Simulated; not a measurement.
The parent structure is PtGe (space group Pnma, No. 62; a = 5.819 Å, b = 3.757 Å, c = 6.175 Å). Axes: x, y, z lie along a, b, c of the conventional cell.

Level of theory: plane-wave PAW DFT at the PBE level (unnamed code 420 eV), spin-orbit coupling left out, earlier PAW set.

For the base:

```
Quantity                         Value
-----------------------------  -------
Pressure                       0.0 GPa
Shortest interatomic distance  2.509 Å
```

The change: tensor shear ε_xz = −0.92 % (engineering shear γ = -0.0184); the atoms relax in the strained cell.

Q: Estimate the effect on the energy relative to the base, pressure and shortest interatomic distance.

A: The energy grows by 1.3 meV/atom; the pressure (mean of the normal stresses, compression positive) remains 0.0 GPa; the shortest interatomic distance decreases by 0.017 Å, from 2.509 Å to 2.492 Å.

Without a gap, meshes like the base's 8×12×8 leave anisotropic stresses uncertain by several tenths of a GPa, and small strain energies with them. Stability against distortions was not tested. All final runs are without spin polarisation.
